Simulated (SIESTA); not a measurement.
SIESTA run on ZnSnP2 (I-42d, 8 atoms in the cell): self-consistent single point.

Level of theory: GGA PBE, numerical atomic orbitals DZP, PseudoDojo PBE standard norm-conserving potentials (rewritten from UPF to PSML) (SIESTA).

```xyz
8
Lattice="-2.7868 2.7868 5.5880 2.7868 -2.7868 5.5880 2.7868 2.7868 -5.5880" Properties=species:S:1:pos:R:3 pbc="T T T"
Zn     0.0000     2.7868     2.7940
Zn     0.0000     0.0000     0.0000
Sn     2.7868     0.0000     2.7940
Sn     0.0000     0.0000     5.5880
P      1.2742     1.3934     1.3970
P     -1.3934     1.5125     4.1910
P      1.5125     1.3934     6.9850
P      4.1801     1.2742    -1.3970
```

Reference input (self-consistent single point, DFT, GGA PBE, numerical atomic orbitals DZP, PseudoDojo PBE standard norm-conserving potentials (rewritten from UPF to PSML)): XC.functional = GGA; XC.authors = PBE; potentials = PseudoDojo PBE standard; PAO.BasisSize = DZP; PAO.EnergyShift = 0.01 Ry; MeshCutoff = 400 Ry; kgrid.MonkhorstPack = 4 4 4; OccupationFunction = FD; ElectronicTemperature = 10 K; MaxSCFIterations = 150; SCF.Mixer.Method = Pulay; SCF.Mixer.Weight = 0.1. This run's input differs from it in these lines:

```diff
@@ -33,3 +33,3 @@
 PAO.EnergyShift              0.01 Ry
-MeshCutoff                   400 Ry
+MeshCutoff                   520 Ry
 %block kgrid.MonkhorstPack
```

Log, with long lists cut:

```
        iscf     Eharris(eV)        E_KS(eV)     FreeEng(eV)     dDmax    Ef(eV) dHmax(eV)
   scf:    1   -15689.036595   -16176.064920   -16176.064995  1.366313 -0.774014 81.719342
   scf:    2   -16489.467562   -16409.890786   -16409.890786  1.081477 -2.502864 11.918993
   scf:    3   -16414.744162   -16412.468149   -16412.468149  0.084042 -2.407381  8.035332
   scf:    4   -16415.484978   -16414.748138   -16414.748138  0.224899 -2.714466  0.855337
   scf:    5   -16414.784530   -16414.771149   -16414.771149  0.013292 -2.860197  0.488033
   [... 2 lines left out ...]
   scf:    8   -16414.790266   -16414.790319   -16414.790319  0.000729 -2.812896  0.054227
   scf:    9   -16414.790452   -16414.790403   -16414.790403  0.002516 -2.821437  0.005269
   scf:   10   -16414.790404   -16414.790404   -16414.790404  0.000369 -2.822590  0.003685
   scf:   11   -16414.790404   -16414.790404   -16414.790404  0.000087 -2.821902  0.000206
SCF Convergence by DM+H criterion
max |DM_out - DM_in|         :     0.0000865520
max |H_out - H_in|      (eV) :     0.0002060166
SCF cycle converged after 11 iterations

Using DM_out to compute the final energy and forces

siesta: E_KS(eV) =           -16414.7904

siesta: E_KS - E_eggbox =    -16414.7904

siesta: Atomic forces (eV/Ang):
     1   -0.000690   -0.000359    0.000304
     2   -0.000359   -0.000690    0.000304
     3   -0.000530   -0.000262    0.000528
     4   -0.000262   -0.000530    0.000528
     5   -0.277238    0.000171   -0.000307
     6    0.000772    0.278380   -0.000575
     7    0.278380    0.000772   -0.000575
     8    0.000171   -0.277238   -0.000307
   Tot    0.000242    0.000242   -0.000101
   Max    0.278380
   Res    0.113416    sqrt( Sum f_i^2 / 3N )
   Max    0.278380    constrained

   [... lines left out ...]
siesta: FreeEng =    -16414.790404
   [... lines left out ...]
siesta:    -0.030752    0.000003    0.000153
siesta:     0.000003   -0.030752    0.000153
siesta:     0.000153    0.000153   -0.030349

siesta: Cell volume =        173.586083 Ang**3

siesta: Pressure (static):
siesta:                Solid            Molecule  Units
siesta:           0.00033347          0.00033069  Ry/Bohr**3
siesta:           0.03061759          0.03036277  eV/Ang**3
siesta:          49.05477957         48.64652822  kBar
```

The run converged in 11 iterations. Against the reference run the free energy rises by 3.3 meV/atom, the pressure hardly changes (4.95 to 4.91 GPa), the largest force hardly changes (0.280 to 0.278 eV/Å) and the gap on the mesh stays at 1.246 eV.

The starting cell comes from a database of computed structures (which also holds hypothetical and non-ambient phases and stackings), without a prior relaxation at this level. Its lattice was rescaled by a random factor within 2.5 % of one. Values carry the incompleteness of an atom-centred basis.

Cost on one core of a shared machine: roughly 70 s.
